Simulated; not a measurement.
## 2 layers of MoTe2, twisted by 32.2° from the antiparallel setting (MoTe2 trigonal-prismatic (1H))

These are PBE+D3(BJ) (plane waves to 420 eV, PAW) values and carry that method's errors. No spin–orbit coupling; the runs are not spin-polarised; with elements this heavy it can move edges by tenths of an eV. Its k-point mesh 3×3×1, Fermi–Dirac width 0.01 eV. A dipole correction is on.

- gap between facing atomic planes: 3.56 Å
- step of the vacuum level across the stack (top less bottom): 0.00 eV
- interaction energy of the frozen layers: -28.4 meV/Å²
- interaction energy without the D3 term at this geometry: +5.3 meV/Å²
- PBE gap over the mesh and listed points off it: 1.14 eV
- valence and conduction edges under the vacuum level of the lower face: 4.83 and 3.69 eV

```
CELL_PARAMETERS angstrom
     12.63245     0.00000     0.00000
     -6.31622    10.94002     0.00000
      0.00000     0.00000    28.49000
ATOMIC_POSITIONS crystal
  Te 0.17956 0.05061 0.30961
  Te 0.25620 0.35890 0.30917
  Te 0.33333 0.66667 0.31009
  Te 0.41028 0.97460 0.30919
  Te 0.48713 0.28248 0.30963
  Te 0.56432 0.58972 0.30919
  Te 0.64110 0.89731 0.30917
  Te 0.71752 0.20465 0.30963
  Te 0.79535 0.51287 0.30963
  Te 0.87105 0.82044 0.30961
  Te 0.94939 0.12895 0.30961
  Te 0.02540 0.43568 0.30919
  Te 0.10269 0.74380 0.30917
  Mo 0.12952 0.17982 0.37317
  Mo 0.20340 0.48515 0.37322
  Mo 0.28175 0.79660 0.37322
  Mo 0.35965 0.10248 0.37330
  Mo 0.43530 0.41128 0.37308
  Mo 0.51485 0.71825 0.37322
  Mo 0.58872 0.02402 0.37308
  Mo 0.66667 0.33333 0.37328
  Mo 0.74283 0.64035 0.37330
  Mo 0.82018 0.94970 0.37317
  Mo 0.89752 0.25717 0.37330
  Mo 0.97598 0.56470 0.37308
  Mo 0.05030 0.87048 0.37317
  Te 0.17930 0.04962 0.43667
  Te 0.25622 0.35865 0.43734
  Te 0.33333 0.66667 0.43569
  Te 0.41095 0.97492 0.43746
  Te 0.48693 0.28367 0.43666
  Te 0.56397 0.58905 0.43746
  Te 0.64135 0.89757 0.43734
  Te 0.71633 0.20326 0.43666
  Te 0.79674 0.51307 0.43666
  Te 0.87032 0.82070 0.43667
  Te 0.95038 0.12968 0.43667
  Te 0.02508 0.43603 0.43746
  Te 0.10243 0.74378 0.43734
  Te 0.95038 0.82070 0.56333
  Te 0.02508 0.58905 0.56254
  Te 0.25622 0.89757 0.56266
  Te 0.87032 0.04962 0.56333
  Te 0.10243 0.35865 0.56266
  Te 0.33333 0.66667 0.56431
  Te 0.56397 0.97492 0.56254
  Te 0.17930 0.12968 0.56333
  Te 0.41095 0.43603 0.56254
  Te 0.64135 0.74378 0.56266
  Te 0.48693 0.20326 0.56334
  Te 0.71633 0.51307 0.56334
  Te 0.79674 0.28367 0.56334
  Mo 0.89752 0.64035 0.62670
  Mo 0.97598 0.41128 0.62692
  Mo 0.20340 0.71825 0.62678
  Mo 0.82018 0.87048 0.62683
  Mo 0.05030 0.17982 0.62683
  Mo 0.28175 0.48515 0.62678
  Mo 0.51485 0.79660 0.62678
  Mo 0.12952 0.94970 0.62683
  Mo 0.35965 0.25717 0.62670
  Mo 0.58872 0.56470 0.62692
  Mo 0.43530 0.02402 0.62692
  Mo 0.66667 0.33333 0.62672
  Mo 0.74283 0.10248 0.62670
  Te 0.94939 0.82044 0.69039
  Te 0.02540 0.58972 0.69081
  Te 0.25620 0.89731 0.69083
  Te 0.87105 0.05061 0.69039
  Te 0.10269 0.35890 0.69083
  Te 0.33333 0.66667 0.68991
  Te 0.56432 0.97460 0.69081
  Te 0.17956 0.12895 0.69039
  Te 0.41028 0.43568 0.69081
  Te 0.64110 0.74380 0.69083
  Te 0.48713 0.20465 0.69037
  Te 0.71752 0.51287 0.69037
  Te 0.79535 0.28248 0.69037
```
